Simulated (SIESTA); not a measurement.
# A self-consistent single point of F2S2Hg3 (I2_13, 14 atoms in the cell) with SIESTA

Level of theory: LDA PW92, numerical atomic orbitals DZP, PseudoDojo LDA standard norm-conserving potentials (rewritten from UPF to PSML) run with SIESTA 5.4.2.

The input file:

```
# files in the folder: F.psml S.psml Hg.psml (PseudoDojo LDA standard)
SystemName  Hg3(SF)2
SystemLabel siesta

NumberOfAtoms                14
NumberOfSpecies              3
%block ChemicalSpeciesLabel
  1 9 F
  2 16 S
  3 80 Hg
%endblock ChemicalSpeciesLabel
LatticeConstant              1.0 Bohr
%block LatticeVectors
    -7.691185327    7.691185327    7.691185327
     7.691185327   -7.691185327    7.691185327
     7.691185327    7.691185327   -7.691185327
%endblock LatticeVectors
AtomicCoordinatesFormat      Ang
%block AtomicCoordinatesAndAtomicSpecies
     0.325600000    0.325600000    0.325600000  1
    -0.325600000    3.744400000    0.325600000  1
     0.325600000   -0.325600000    3.744400000  1
     3.744400000    0.325600000   -0.325600000  1
     2.344320000    2.344320000    2.344320000  2
     1.725680000    5.795680000   -1.725680000  2
    -1.725680000    1.725680000    5.795680000  2
     5.795680000   -1.725680000    1.725680000  2
     2.669920000    0.000000000    2.035000000  3
     1.400080000   -0.000000000    6.105000000  3
     2.035000000    2.669920000    0.000000000  3
     6.105000000    1.400080000   -0.000000000  3
     0.000000000    2.035000000    2.669920000  3
    -0.000000000    6.105000000    1.400080000  3
%endblock AtomicCoordinatesAndAtomicSpecies

XC.functional                LDA
XC.authors                   PW92
PAO.BasisSize                DZP
PAO.EnergyShift              0.005 Ry
MeshCutoff                   400 Ry
%block kgrid.MonkhorstPack
    4   0   0  0.0
    0   4   0  0.0
    0   0   4  0.0
%endblock kgrid.MonkhorstPack
OccupationFunction           FD
ElectronicTemperature        0.1 eV

MaxSCFIterations             150
SCF.Mixer.Method             Broyden
SCF.Mixer.Weight             0.1
SCF.Mixer.History            6
SCF.DM.Tolerance             1.0E-05
Diag.ParallelOverK           true
WriteForces                  true
```

Output (repeated stretches shortened):

```
reinit: Reading from file input.fdf

reinit: System Name: Hg3(SF)2
reinit: System Label: siesta

coor:   Atomic-coordinates input format  =     Cartesian coordinates
coor:                                          (in Angstroms)

siesta: Atomic coordinates (Bohr) and species
siesta:      0.61529   0.61529   0.61529  1        1
siesta:     -0.61529   7.07589   0.61529  1        2
siesta:      0.61529  -0.61529   7.07589  1        3
siesta:      7.07589   0.61529  -0.61529  1        4
siesta:      4.43012   4.43012   4.43012  2        5
siesta:      3.26106  10.95225  -3.26106  2        6
siesta:     -3.26106   3.26106  10.95225  2        7
siesta:     10.95225  -3.26106   3.26106  2        8
siesta:      5.04542   0.00000   3.84559  3        9
siesta:      2.64577  -0.00000  11.53678  3       10
siesta:      3.84559   5.04542   0.00000  3       11
siesta:     11.53678   2.64577  -0.00000  3       12
siesta:      0.00000   3.84559   5.04542  3       13
siesta:     -0.00000  11.53678   2.64577  3       14

siesta: System type = bulk

initatomlists: Number of atoms, orbitals, and projectors:     14   218   274

siesta: ******************** Simulation parameters ****************************
redata: Spin configuration                          = none
redata: Time-Reversal Symmetry                      = T
redata: Number of Atomic Species                    =        3
redata: Mesh Cutoff                                 =   400.0000 Ry
redata: Net charge of the system                    =     0.0000 |e|
redata: Min. number of SCF Iter                     =        0
redata: Max. number of SCF Iter                     =      150
redata: SCF convergence failure will abort job
redata: SCF mix quantity                            = Hamiltonian
redata: Mix DM or H after convergence               =   F
redata: Recompute H after scf cycle                 =   F
redata: Mix DM in first SCF step                    =   T
   [... lines left out ...]
diag: Parallel distribution                         =     1 x     1
diag: Used triangular part                          = Lower
diag: Absolute tolerance                            =  0.100E-15
diag: Orthogonalization factor                      =  0.100E-05
diag: Memory factor                                 =  1.0000

superc: Internal auxiliary supercell:     5 x     5 x     5  =     125
superc: Number of atoms, orbitals, and projectors:   1750  27250  34250

                        Single-point calculation

superc: Internal auxiliary supercell:     5 x     5 x     5  =     125
superc: Number of atoms, orbitals, and projectors:   1750  27250  34250

outcell: Unit cell vectors (Ang):
       -4.070000    4.070000    4.070000
        4.070000   -4.070000    4.070000
        4.070000    4.070000   -4.070000

outcell: Cell vector modules (Ang)   :    7.049447    7.049447    7.049447
outcell: Cell angles (23,13,12) (deg):    109.4712    109.4712    109.4712
outcell: Cell volume (Ang**3)        :    269.6766
new_DM -- step:     1
Initializing Density Matrix...

Attempting to read DM from file... Failed...
DM filled with atomic data:

InitMesh: MESH = 72 x 72 x 72 = 373248
InitMesh: Mesh cutoff (required, used) =   400.000   432.462 Ry

stepf: Fermi-Dirac step function
        iscf     Eharris(eV)        E_KS(eV)     FreeEng(eV)     dDmax    Ef(eV) dHmax(eV)
   scf:    1   -30710.286643   -30926.752270   -30926.753250  2.108276 -0.624531 34.613927
   scf:    2   -31105.724610   -31023.798188   -31023.798210  0.711736 -1.597286 22.754342
   scf:    3   -31119.449157   -31086.344481   -31086.344492  0.832815 -2.942186  4.885593
   scf:    4   -31088.957425   -31088.014811   -31088.014834  0.142055 -3.060370  1.803212
   scf:    5   -31088.385105   -31088.509820   -31088.509833  0.171107 -3.363484  1.254327
   scf:    6   -31088.673333   -31088.596047   -31088.596062  0.011428 -3.364189  0.972867
   [... 9 lines left out ...]
   scf:   16   -31088.717298   -31088.717298   -31088.717326  0.000071 -3.378699  0.000632
   scf:   17   -31088.717298   -31088.717298   -31088.717326  0.000036 -3.378781  0.000436
   scf:   18   -31088.717298   -31088.717298   -31088.717326  0.000021 -3.378820  0.000323
   scf:   19   -31088.717298   -31088.717298   -31088.717326  0.000012 -3.378844  0.000250
   scf:   20   -31088.717298   -31088.717298   -31088.717326  0.000007 -3.378859  0.000203
SCF Convergence by DM+H criterion
max |DM_out - DM_in|         :     0.0000067408
max |H_out - H_in|      (eV) :     0.0002027365
SCF cycle converged after 20 iterations

Using DM_out to compute the final energy and forces

siesta: E_KS(eV) =           -31088.7173

siesta: E_KS - E_eggbox =    -31088.7173

siesta: Atomic forces (eV/Ang):
     1   -0.047650   -0.047650   -0.047650
     2    0.047650    0.047650   -0.047651
     3   -0.047650    0.047650    0.047650
     4    0.047650   -0.047650    0.047651
     5    0.532119    0.532119    0.532119
     6   -0.532119   -0.532119    0.532119
     7    0.532119   -0.532119   -0.532119
     8   -0.532119    0.532119   -0.532119
     9   -0.025603   -0.000000    0.000000
    10    0.025603    0.000000    0.000000
    11    0.000000   -0.025603   -0.000000
    12    0.000000    0.025603    0.000000
    13   -0.000000    0.000000   -0.025603
    14    0.000000    0.000000    0.025603
   Tot    0.000000    0.000000    0.000000
   Max    0.532119
   Res    0.285732    sqrt( Sum f_i^2 / 3N )
   Max    0.532119    constrained

Stress tensor Voigt[x,y,z,yz,xz,xy] (kbar):       49.25       49.25       49.25       -0.00        0.00        0.00
(Free)E + p*V (eV/cell)   -31097.0073
Target enthalpy (eV/cell)   -31088.7173

siesta: Program's energy decomposition (eV):
siesta: Ebs     =     -5058.415331
siesta: Eions   =     42363.088165
siesta: Ena     =      5414.401526
siesta: Ekin    =      9963.811038
siesta: Enl     =       820.022057
siesta: Eso     =         0.000000
siesta: Edftu   =         0.000000
siesta: DEna    =       450.031469
siesta: DUscf   =        35.204324
siesta: DUext   =         0.000000
siesta: Ex      =     -4965.978735
siesta: Ec      =      -443.120812
siesta: Exc     =     -5409.099547
siesta: Eharris =    -31088.717298
siesta: Etot    =    -31088.717298
siesta: FreeEng =    -31088.717326

siesta: Atomic forces (eV/Ang):
siesta:      1   -0.047650   -0.047650   -0.047650
siesta:      2    0.047650    0.047650   -0.047651
siesta:      3   -0.047650    0.047650    0.047650
siesta:      4    0.047650   -0.047650    0.047651
siesta:      5    0.532119    0.532119    0.532119
siesta:      6   -0.532119   -0.532119    0.532119
siesta:      7    0.532119   -0.532119   -0.532119
siesta:      8   -0.532119    0.532119   -0.532119
siesta:      9   -0.025603   -0.000000    0.000000
siesta:     10    0.025603    0.000000    0.000000
siesta:     11    0.000000   -0.025603   -0.000000
siesta:     12    0.000000    0.025603    0.000000
siesta:     13   -0.000000    0.000000   -0.025603
siesta:     14    0.000000    0.000000    0.025603
siesta: ----------------------------------------
siesta:    Tot    0.000000    0.000000    0.000000

siesta: Stress tensor (static) (eV/Ang**3):
siesta:     0.030740    0.000000    0.000000
siesta:     0.000000    0.030740   -0.000000
siesta:     0.000000   -0.000000    0.030740

siesta: Cell volume =        269.676572 Ang**3

siesta: Pressure (static):
siesta:                Solid            Molecule  Units
siesta:          -0.00033481         -0.00019048  Ry/Bohr**3
siesta:          -0.03074042         -0.01748862  eV/Ang**3
siesta:         -49.25158561        -28.01985163  kBar
```

The run converged in 20 iterations.

The starting cell comes from a database of published, mostly measured structures (it also holds non-ambient and calculated ones), without a prior relaxation at this level. Values carry the incompleteness of an atom-centred basis. With a pressure of about -5 GPa the cell is away from its equilibrium volume at this level.

Cost on one core of a shared machine: roughly 70 s.
